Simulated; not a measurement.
Band offset of GaP/InP (001) on GaP by the potential line-up, from a (001) superlattice of 6 double layers of GaP and 6 of InP (both in the zinc blende type), in-plane lattice that of GaP; the cell holds Ga6P12In6. Offsets are the edge of InP less that of GaP.

Methods: PBE (plane waves to 420 eV, PAW); r2SCAN (plane waves to 500 eV, PAW); HSE06 (plane waves to 420 eV, PAW); HSE06 with spin-orbit coupling (plane waves to 420 eV, PAW). Geometries and values that name no level are of the first. Values not marked SOC have no spin–orbit coupling; PBE gaps are too small against experiment. Its k-point mesh 6×6×1, Fermi–Dirac width 0.01 eV. HSE06 ran on meshes of its own (4×4×1, 5×5×4, 5×5×3, 4×4×3); its edges and gaps are taken over the mesh and over extra points off it, mostly where PBE has its edges.

```
quantity (eV)                                          GaP    InP
---------------------------------------------------  -----  -----
valence edge over the bulk's mean potential (HSE06)  2.932  3.890
conduction edge over the same (HSE06)                5.257  5.105
```

In the superlattice the mean electrostatic potential energy in InP lies -0.518 eV against that in GaP (PBE).

Q: Work out the offsets and the type of alignment.

A: Valence: 3.890 − (2.932) + (-0.518) = +0.44 eV. Conduction: 5.105 − (5.257) + (-0.518) = -0.67 eV. The junction is type I (straddling).
